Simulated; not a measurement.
Point defects in MoS2

Consider a 12-atom supercell of MoS$_{2}$ in the 2H-MoS2 type structure (space group P6_3/mmc, No. 194; a = 3.149 Å, c = 12.090 Å; layered, stacked along the Cartesian z axis) at its relaxed geometry.

One neutral defect a cell, atoms relaxed at fixed cell.

Calculations: PBE-D3(BJ) (plane waves to 420 eV, PAW, scalar-relativistic without spin-orbit coupling).

```tsv
variant	pressure	largest displacement of a host atom from its site in the perfect cell
perfect supercell	0.0 GPa	–
Te on a S site, symmetric start	3.3 GPa	0.22 Å
H interstitial (started 2.33 Å from the nearest host atom)	0.4 GPa	0.09 Å
Mo on a S site (antisite), symmetric start	-1.9 GPa	0.63 Å
Se on a S site	[?]	[?]
S interstitial (started 2.16 Å from the nearest host atom)	8.7 GPa	1.04 Å
```

### Question
What belongs in the blanks?

### Answer

- Se on a S site, pressure: 1.2 GPa
- Se on a S site, largest displacement of a host atom from its site in the perfect cell: 0.07 Å

Other magnetic orders, which the real material may have, were not ruled out. The cell is small, so the values are those of an ordered compound at a high defect concentration; dilute-limit values will differ. With the S interstitial, whole MoS$_{2}$ layers slid against each other, so its 1.04 Å is mostly a change of stacking, not a local distortion around the defect. A case with no gap was solved on a k-mesh chosen for an insulator, which is coarse for it. Defects with a symmetric start kept the site's symmetry and may sit on a saddle; the others started slightly shaken. Seeded moments were not kept for Te on a S site, H interstitial (started 2.33 Å from the nearest host atom), Mo on a S site (antisite) and Se on a S site and more. The D3 term's C6 switches between coordination references near this geometry, which can add small steps to energies.

The program is a quantum-chemistry and plane-wave code.
